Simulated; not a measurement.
Worked example: self-consistent single point of GaAgSe₂ (I-42d, 8 atoms in the cell) in the unnamed code

Method: PBE, PAW files (plane waves; the unnamed code).

The input file:

Unnamed-code input:
```yaml
crystal:
  lattice:
    - [-2.93070800, 2.93070800, 5.43453900]
    - [2.93070800, -2.93070800, 5.43453900]
    - [2.93070800, 2.93070800, -5.43453900]
  atoms:
    - { symbol: Ga, position: [0.25000000, 0.75000000, 0.50000000] }
    - { symbol: Ga, position: [0.50000000, 0.50000000, 0.00000000] }
    - { symbol: Ag, position: [0.00000000, 0.00000000, 0.00000000] }
    - { symbol: Ag, position: [0.75000000, 0.25000000, 0.50000000] }
    - { symbol: Se, position: [0.59336000, 0.62500000, 0.46836000] }
    - { symbol: Se, position: [0.37500000, 0.84336000, 0.96836000] }
    - { symbol: Se, position: [0.15664000, 0.12500000, 0.53164000] }
    - { symbol: Se, position: [0.87500000, 0.40664000, 0.03164000] }
basis:
  ecutwfc: 420.0
kpoints:
  mp_grid:
    grid: [3, 3, 3]
hamiltonian:
  xc: pbe
  pseudopotentials:
    paw: { folder: ./paw }
    kind: paw
scf:
  occupations:
    method: fermi_dirac
    width: 0.02
output:
  forces: true
  eigenvalues: true
  stress: true
```

Log, with long lists cut:

```
WARN dft: RAYON_NUM_THREADS=1 ignored (pool sized by the plan → 1); use --threads N
Pseudopotentials: kind: paw
Pseudopotential: Ga, paw, valence charge 13
Pseudopotential: Ag, paw, valence charge 19
Pseudopotential: Se, paw, valence charge 16
Crystal: 8 atoms, lattice volume = 186.710 Å³
Basis set: ecut = 420 eV, 3627 PW (Γ), exchange–correlation on 96×96×96 points (8 copies of the dense FFT grid, shifted against one another)
Bands: 77, of which v1, the nominal top of the filled ones, is band 64 counted from 1 (63 counted from 0)
Symmetry: 8 space group operations
Space group: I-42d (ITA 122), of the structure as read, at distance tolerance 5.7e-5 Å
k-points: 6 of 27 (time reversal used)
Initial density: superposition of atomic densities (chi_scale 0.1, normalization cell, long waves kept (reshape's long-wave potential 0.01 eV rms))
Initial wavefunctions: pseudopotential atomic-orbital guess
Eigensolver: davidson
Functional: x = pbe(κ = 0.804, μ = 0.2195149727645171), c = pbe(β = 0.06672455060314922)
SCF iter   1: F=—  HF=-44627.880584 eV  |F-HF|=—  |Δ(HF+E_count)|=         —  Δρ=4.83e-2  dr2=3.00e0  ethr=3.10e-3  ⟨swp⟩=5.2  Hψ=1561  notcnv=0
all-band conjugate gradients solve this SCF's bands
preconditioner: auto → Resta (q_TF=auto, 2.562 Å⁻¹)
SCF iter   2: F=—  HF=-44627.069748 eV  |F-HF|=—  |Δ(HF+E_count)|=   8.11e-1  Δρ=2.22e-2  dr2=5.57e-1  ethr=2.35e-3  ⟨swp⟩=2.5  Hψ=806  notcnv=0  defer=41
SCF iter   3: F=—  HF=-44626.890159 eV  |F-HF|=—  |Δ(HF+E_count)|=   1.80e-1  Δρ=8.44e-3  dr2=1.05e-1  ethr=4.35e-4  ⟨swp⟩=2.3  Hψ=679  notcnv=0  defer=41
SCF iter   4: F=—  HF=-44626.865874 eV  |F-HF|=—  |Δ(HF+E_count)|=   2.43e-2  Δρ=2.14e-3  dr2=8.78e-3  ethr=8.17e-5  ⟨swp⟩=3.0  Hψ=689  notcnv=0  defer=41
SCF iter   5: F=—  HF=-44626.870900 eV  |F-HF|=—  |Δ(HF+E_count)|=   5.03e-3  Δρ=1.02e-3  dr2=2.27e-3  ethr=6.86e-6  ⟨swp⟩=2.0  Hψ=674  notcnv=0  defer=41
SCF iter   6: F=—  HF=-44626.870515 eV  |F-HF|=—  |Δ(HF+E_count)|=   3.86e-4  Δρ=3.11e-4  dr2=2.44e-4  ethr=1.78e-6  ⟨swp⟩=2.0  Hψ=674  notcnv=0  defer=41
SCF iter   7: F=—  HF=-44626.870806 eV  |F-HF|=—  |Δ(HF+E_count)|=   2.91e-4  Δρ=1.00e-4  dr2=1.61e-5  ethr=1.91e-7  ⟨swp⟩=2.0  Hψ=630  notcnv=0  defer=41
SCF iter   8: F=—  HF=-44626.870847 eV  |F-HF|=—  |Δ(HF+E_count)|=   4.18e-5  Δρ=3.80e-5  dr2=2.65e-6  ethr=1.26e-8  ⟨swp⟩=2.0  Hψ=834  notcnv=0  defer=41
SCF iter   9: F=—  HF=-44626.870850 eV  |F-HF|=—  |Δ(HF+E_count)|=   3.07e-6  Δρ=9.22e-6  dr2=1.35e-7  ethr=2.07e-9  ⟨swp⟩=2.0  Hψ=757  notcnv=0  defer=41
SCF iter  10: F=-44626.870851 eV  HF=-44626.870851 eV  |F-HF|=2.92e-8  |Δ(HF+E_count)|=   4.18e-7  Δρ=2.75e-6  dr2=1.01e-8  ethr=7.81e-11  ⟨swp⟩=10.2  Hψ=2234  notcnv=0
SCF 1 converged in 10 iterations: F = -44626.870851 eV  dr2 = 1.01e-8
SCF converged after 10 iterations
Free energy (F): -44626.870851 eV
Harris-Foulkes:  -44626.870851 eV  (|F-HF|=2.92e-8)
Internal energy: -44626.870851 eV  (E = F + TS)
E sigma→0 (E₀):  -44626.870851 eV
Entropy (-TS):   -0.000000 eV (-0.000 meV/atom)
Fermi energy:    8.814945 eV
--- Per-component energies (eV) ---
  E_band       = -2381.102227
  E_kinetic    = 1609.306008
  E_local      = -19791.877960  (includes V_loc(G=0)·N_el)
  E_nonlocal   = -1536.439896
  E_hartree    = 10394.823012
  E_xc         = -786.536282
  E_vxc        = -877.981715  (∫ρ·V_xc dr)
  E_paw        = -20418.757427  (= ΣΔE_a)
  E_vpaw       = -2573.753675  (= ΣTr[D̂ρ^β])
  E_aug_tail   = -0.001167  (compensation charges beyond the density's cutoff)
  E_ewald      = -14097.387140
  E_smearing   = -0.000000  (= −TS)
  E_closure    = -0.000000  (closes the sum)
  Σ components = -44626.870851   (vs F -44626.870851, Δ=0.00e0)
--- Forces (eV/Å), atoms counted from 1 ---
  atom   1  Ga     0.00000000     0.00000000     0.00000000
  atom   2  Ga    -0.00000000     0.00000000     0.00000000
  atom   3  Ag    -0.00000000    -0.00000000     0.00000000
  atom   4  Ag     0.00000000    -0.00000000     0.00000000
  atom   5  Se     0.00000000     0.33190013    -0.00000000
  atom   6  Se     0.33190013    -0.00000000    -0.00000000
  atom   7  Se     0.00000000    -0.33190013     0.00000000
  atom   8  Se    -0.33190013     0.00000000     0.00000000
  max |Σ_I F_I| component: 5.68e-17 eV/Å
--- Stress (GPa, compression-positive) ---
        6.650795      -0.000000       0.000000
        0.000000       6.650795       0.000000
        0.000000       0.000000       6.172743
  P = ⅓ Tr σ = 6.4914 GPa (64.914 kbar)
  The stress holds the Pulay correction. Without it, at fixed plane waves, as pw.x and ABINIT print it: P = 6.4487 GPa
--- Band table (eV; the first three rows and the last of 6) ---
  k-point 0: bands = ["-82.3674", "-82.3673", "-45.8850", "-45.8841", "-45.8641", "-45.8641", "-45.8636", "-45.8636", "-39.0425", "-39.0425", "-39.0424", "-39.0424", "-39.0397", "-39.0395", "-39.0393", "-39.0393", "-38.9820", "-38.9819", "-38.9818", [...]
  k-point 1: bands = ["-82.3674", "-82.3674", "-45.8848", "-45.8843", "-45.8639", "-45.8639", "-45.8637", "-45.8637", "-39.0425", "-39.0425", "-39.0424", "-39.0424", "-39.0396", "-39.0394", "-39.0394", "-39.0393", "-38.9819", "-38.9819", "-38.9819", [...]
  k-point 2: bands = ["-82.3674", "-82.3674", "-45.8848", "-45.8842", "-45.8641", "-45.8639", "-45.8637", "-45.8636", "-39.0425", "-39.0425", "-39.0424", "-39.0424", "-39.0396", "-39.0394", "-39.0393", "-39.0393", "-38.9820", "-38.9819", "-38.9819", [...]
  k-point 5: bands = ["-82.3674", "-82.3674", "-45.8847", "-45.8844", "-45.8641", "-45.8640", "-45.8637", "-45.8635", "-39.0425", "-39.0425", "-39.0424", "-39.0424", "-39.0396", "-39.0395", "-39.0393", "-39.0393", "-38.9819", "-38.9819", "-38.9818", [...]
```

The run converged in 10 iterations.

The starting cell comes from a database of computed structures (which also holds hypothetical and non-ambient phases and stackings), without a prior relaxation at this level. Its lattice was rescaled by a random factor within 2.5 % of one. With a pressure of about 6 GPa the cell is away from its equilibrium volume at this level. The unnamed code's pressure includes its estimate of the finite-basis (Pulay) stress.
